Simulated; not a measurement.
Cell and atoms of liquid or glassy (it is in mid-quench) La36O54: The frame is taken from the quench, at a set temperature of 2102 K (mean kinetic temperature of the ramp that ends there 2084 K), run with the CHGNet potential and a short-range wall. O atoms were pushed apart under 1.9 Å during the dynamics, to hinder bonds among them. The volume is set by the preparation, not predicted. It is a model cell: composition and starting density were chosen by hand, and all elements were melted together. The stretch lasted under a few ps.

```
La2O3
1.0
   11.85833     0.00000     0.00000
    0.00000    11.85833     0.00000
    0.00000     0.00000    11.85833
La O
36 54
Direct
  0.60888   0.08578   0.94335
  0.33466   0.27416   0.06479
  0.09714   0.78117   0.85597
  0.54090   0.75515   0.51249
  0.83305   0.66744   0.34166
  0.80461   0.89917   0.76557
  0.09782   0.07450   0.59774
  0.13170   0.13276   0.24466
  0.04985   0.46836   0.15867
  0.83846   0.93510   0.07620
  0.61134   0.36893   0.85376
  0.59413   0.83904   0.22164
  0.81299   0.58164   0.66007
  0.34825   0.92110   0.05092
  0.11807   0.47907   0.85317
  0.53534   0.12357   0.30327
  0.81652   0.57208   0.01075
  0.03855   0.41681   0.55347
  0.06122   0.08356   0.93228
  0.59667   0.42924   0.52460
  0.88214   0.27006   0.75319
  0.83687   0.23651   0.08578
  0.07050   0.82554   0.24050
  0.36772   0.34104   0.38259
  0.34578   0.26845   0.70717
  0.32810   0.57883   0.02994
  0.37490   0.92706   0.73738
  0.81182   0.24610   0.36059
  0.35682   0.56864   0.70291
  0.55223   0.74259   0.88759
  0.08248   0.72154   0.56547
  0.30912   0.62485   0.36579
  0.32635   0.98088   0.40877
  0.80892   0.93881   0.45184
  0.62673   0.13833   0.63256
  0.59524   0.46684   0.20884
  0.96086   0.81306   0.38486
  0.81507   0.07834   0.97220
  0.04957   0.58917   0.97564
  0.18379   0.49731   0.42934
  0.58083   0.67109   0.32819
  0.71518   0.18913   0.78454
  0.54861   0.94621   0.37687
  0.41948   0.50714   0.51275
  0.29262   0.06899   0.63367
  0.83293   0.43051   0.18604
  0.96903   0.56807   0.52413
  0.43179   0.48670   0.27455
  0.94775   0.45740   0.73121
  0.71745   0.09396   0.44236
  0.19801   0.61175   0.17694
  0.18086   0.63620   0.76106
  0.78605   0.87663   0.24395
  0.55105   0.31516   0.35683
  0.13933   0.08595   0.42262
  0.47404   0.75377   0.69893
  0.78403   0.68031   0.14802
  0.93959   0.72101   0.69635
  0.53876   0.35948   0.06982
  0.44455   0.99337   0.89722
  0.97611   0.93070   0.88797
  0.27235   0.91464   0.23193
  0.02977   0.98599   0.12385
  0.98466   0.64667   0.20220
  0.44743   0.57121   0.86059
  0.47557   0.24390   0.85207
  0.70569   0.10717   0.21121
  0.24180   0.11421   0.02284
  0.20985   0.40146   0.64714
  0.27660   0.83807   0.89390
  0.23515   0.41085   0.99878
  0.75067   0.70321   0.86068
  0.65859   0.90970   0.94684
  0.72716   0.76817   0.56237
  0.73426   0.48679   0.43569
  0.97380   0.27501   0.96349
  0.82946   0.27153   0.53827
  0.62834   0.53545   0.70328
  0.15653   0.88153   0.67314
  0.76691   0.39612   0.96080
  0.46947   0.78874   0.09518
  0.31572   0.79991   0.46324
  0.93252   0.10274   0.29508
  0.90812   0.98472   0.64063
  0.12611   0.21262   0.73950
  0.20886   0.32265   0.22784
  0.35945   0.16823   0.24704
  0.57639   0.98588   0.73745
  0.54652   0.30842   0.65149
  0.42340   0.15478   0.46193
```

Level of theory: PBE, scalar-relativistic without spin-orbit coupling (plane waves to 420 eV, PAW). Sampling: the zone centre alone; Fermi-Dirac width 0.1 eV; no spin polarisation.

Problem. What static pressure (without the ions' kinetic part) does the frame have on this sampling and cutoff?

Solution. 0.88 GPa

Problem. What forces act on the atoms?

Solution. 
```csv
atom,Fx,Fy,Fz
La1,-1.02,-0.56,-1.70
La2,1.51,-2.13,1.57
La3,-0.53,0.25,-0.86
La4,0.99,-0.09,0.03
La5,-0.79,-1.85,-1.73
La6,-0.07,-1.66,0.38
La7,0.32,-1.16,2.51
La8,-0.02,0.12,-0.99
La9,1.49,1.79,0.86
La10,0.21,-1.79,0.96
La11,-1.14,1.68,-0.52
La12,1.60,-1.30,0.83
La13,-1.22,2.13,0.43
La14,-2.01,2.08,-0.35
La15,-1.83,-2.68,-1.66
La16,1.64,0.92,0.36
La17,1.73,1.21,-0.25
La18,2.64,-2.55,-1.21
La19,1.62,2.13,0.50
La20,-0.04,1.07,-0.11
La21,1.19,-0.07,0.64
La22,-0.85,1.41,0.13
La23,0.75,-0.63,-1.52
La24,-2.83,-1.44,0.08
La25,-1.19,-2.67,-0.97
La26,-0.86,0.49,2.35
La27,-1.02,0.53,-0.59
La28,-0.51,-1.01,-0.15
La29,0.88,0.77,-2.65
La30,2.21,1.08,-1.06
La31,-0.36,1.66,1.12
La32,-0.15,-1.42,-1.03
La33,0.16,1.33,0.82
La34,0.43,0.47,-0.93
La35,-1.01,-1.44,-2.66
La36,1.90,-0.03,1.28
O37,0.90,-0.36,1.90
O38,0.18,1.99,-0.77
O39,-0.54,0.37,0.02
O40,-0.20,0.97,-0.05
O41,0.08,1.31,0.47
O42,0.85,1.07,1.38
O43,-1.02,-2.40,0.77
O44,-0.79,1.51,0.61
O45,0.54,0.81,0.31
O46,1.04,-1.15,0.06
O47,-1.24,2.34,-1.01
O48,-1.97,1.09,-1.14
O49,0.03,-1.41,0.54
O50,-0.52,0.73,0.98
O51,2.27,0.12,-0.63
O52,0.64,-0.59,-0.75
O53,-0.33,-0.39,1.89
O54,1.86,0.47,-1.00
O55,1.24,-0.51,-0.70
O56,-0.63,-0.77,0.07
O57,-2.41,-0.08,-0.01
O58,1.31,1.17,0.35
O59,-0.67,0.08,-0.81
O60,-0.15,0.30,2.12
O61,-0.95,-1.21,-0.34
O62,-1.20,-0.03,0.59
O63,0.46,-0.58,-0.76
O64,-0.04,0.08,1.28
O65,-0.62,-0.50,2.27
O66,-1.49,-0.37,0.72
O67,-0.01,1.01,-2.35
O68,-1.06,-0.32,-0.14
O69,1.45,0.87,1.44
O70,-0.39,-0.95,0.82
O71,-0.32,2.35,-0.90
O72,-0.64,-0.23,0.24
O73,0.70,-0.67,1.02
O74,-0.10,0.68,-0.89
O75,2.38,1.49,-1.13
O76,0.69,-0.57,-0.25
O77,1.24,0.63,2.66
O78,0.30,-1.00,-0.08
O79,-0.78,-0.95,0.02
O80,-0.25,-1.07,-0.84
O81,-0.11,-2.30,-1.69
O82,0.22,-1.34,0.58
O83,0.26,2.18,0.26
O84,-0.73,0.77,-0.82
O85,-1.64,-0.59,0.48
O86,-1.69,0.21,-0.45
O87,-0.29,-0.48,-1.15
O88,1.46,0.27,-1.43
O89,-1.30,-1.02,1.47
O90,0.16,0.32,0.85
```
(forces in eV/Å)
